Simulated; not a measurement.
Step 5 of the relaxation of Be on the B site + 1 H in zinc-blende BN, charge 0: positions (Å) and forces (eV/Å). Calculation: PBE, PAW (plane waves to 420 eV). 2×2×2 shifted k-points, no spin polarisation. The relaxation began from host sites, with small random moves. Other starts of this defect can end lower.

```
65
Lattice="7.2497 0.0000 0.0000 0.0000 0.0000 -7.2497 0.0000 7.2497 0.0000" Properties=species:S:1:pos:R:3:forces:R:3 pbc="T T T"
Be     0.1142    -0.1336    -0.1512   -1.3999    0.3016   -0.6223
B     -0.0200     1.8193    -1.8178   -0.2909   -0.1025    0.2319
B      1.7860     1.8190    -0.0004    0.0538    0.3181   -0.3779
B      1.8270    -0.0220    -1.8360   -0.0865   -0.0039   -0.1575
N      0.8860     2.7280    -0.9089    0.2093   -0.2139    0.1188
N      0.8923     0.9074    -2.7166    0.1827   -0.0048   -0.0962
N      2.6986     0.9009    -0.9053   -0.0461    0.1420    0.1632
N      2.7066     2.7168    -2.7176    0.0086    0.0238   -0.0264
B     -0.0073     3.6319     0.0021   -0.2228    0.1380   -0.0452
B      0.0139     5.4165    -1.8380   -0.0471    0.0691   -0.0430
B      1.8325     5.4124    -0.0292   -0.2150    0.0229    0.0248
B      1.8041     3.6210    -1.8161    0.0319    0.0108   -0.0382
N      1.0002     6.2435    -1.0166    0.2648   -0.1512    0.2390
N      0.8994     4.5166    -2.7391   -0.0280   -0.1202   -0.0283
N      2.7290     4.5120    -0.9092    0.0856   -0.0531   -0.0850
N      2.7285     6.3454    -2.7412    0.0005   -0.1362    0.0438
B     -0.0172     0.0101    -3.6150    0.0913   -0.2008    0.0521
B     -0.0085     1.8645    -5.3834   -0.2341    0.2583   -0.0121
B      1.8023     1.8146    -3.6204   -0.0838   -0.0344    0.1204
B      1.7888    -0.0037    -5.4202    0.2032   -0.1457   -0.0172
N      0.8964     2.7353    -4.5187    0.0261    0.0091    0.0925
N      0.8864     0.9512    -6.2900   -0.5089   -0.2263    0.0904
N      2.7003     0.9093    -4.5286   -0.0100   -0.0491   -0.0854
N      2.7031     2.7213    -6.3426   -0.1367   -0.1761   -0.0038
B     -0.0164     3.6309    -3.6237    0.0687    0.0102    0.0159
B     -0.0123     5.4474    -5.4298   -0.2189   -0.1808   -0.0440
B      1.8064     5.4313    -3.6300    0.0175    0.1080   -0.0391
B      1.8012     3.6289    -5.4369   -0.0325    0.1757   -0.0825
N      0.8910     6.3450    -4.5306    0.0219    0.0806    0.1791
N      0.8934     4.5359    -6.3496    0.1593    0.0145    0.0703
N      2.7083     4.5320    -4.5356   -0.0170   -0.0443    0.0051
N      2.7017     6.3401    -6.3494   -0.0826    0.2691    0.0518
B      3.6087     0.0085     0.0044    0.0672   -0.2371   -0.0940
B      3.6085     1.8148    -1.8086    0.0585   -0.0351   -0.0580
B      5.4190     1.8292    -0.0075   -0.0219   -0.2901   -0.1581
B      5.4238     0.0099    -1.8075    0.0868    0.2435   -0.0186
N      4.5108     2.7269    -0.9027    0.1342   -0.0110   -0.0113
N      4.5100     0.9106    -2.7233   -0.0740   -0.0405    0.0376
N      6.2949     0.9463    -0.9351    0.2597   -0.0987   -0.3143
N      6.3311     2.7316    -2.7199   -0.0658    0.0212   -0.1248
B      3.6174     3.6209    -0.0028    0.0170    0.0721   -0.0053
B      3.6256     5.4377    -1.8162   -0.0472   -0.0251   -0.0211
B      5.4287     5.4494    -0.0010   -0.1692    0.0718    0.1340
B      5.4274     3.6336    -1.8118   -0.0114   -0.0492    0.0697
N      4.5225     6.3503    -0.9094   -0.1479   -0.0055    0.1800
N      4.5228     4.5318    -2.7195   -0.0084    0.0394   -0.0091
N      6.3361     4.5447    -0.9063    0.0878   -0.2192    0.0254
N      6.3359     6.3470    -2.7162   -0.0279   -0.0490   -0.1111
B      3.6136    -0.0005    -3.6258   -0.0064    0.0801   -0.0422
B      3.6036     1.8147    -5.4345    0.1052    0.0245   -0.0175
B      5.4131     1.8217    -3.6143    0.0915    0.0558    0.0188
B      5.3927    -0.0014    -5.4096    0.0645   -0.1241   -0.0984
N      4.5144     2.7234    -4.5300   -0.0431   -0.0289   -0.0022
N      4.5086     0.9075    -6.3349    0.0439    0.1980   -0.0523
N      6.3276     0.9193    -4.5133   -0.1468    0.0689   -0.0117
N      6.3283     2.7312    -6.3354    0.0894    0.0343    0.0934
B      3.6132     3.6266    -3.6251    0.0014    0.0083    0.0213
B      3.6094     5.4384    -5.4424    0.0113    0.0275    0.0721
B      5.4253     5.4406    -3.6194    0.0458    0.0278   -0.0590
B      5.4203     3.6354    -5.4317   -0.0136    0.0020   -0.0917
N      4.5059     6.3479    -4.5234    0.0954   -0.0665    0.0544
N      4.5146     4.5351    -6.3433    0.0555   -0.0819   -0.0562
N      6.3301     4.5313    -4.5267    0.0319    0.0934    0.0378
N      6.2941     6.3344    -6.2908    0.2081   -0.0310   -0.2725
H     -0.3886     0.5682     0.7953    1.4630    0.2156    1.1901
```

The cell's energy here lies 1.19 eV above the relaxed end, reached after 13 steps.
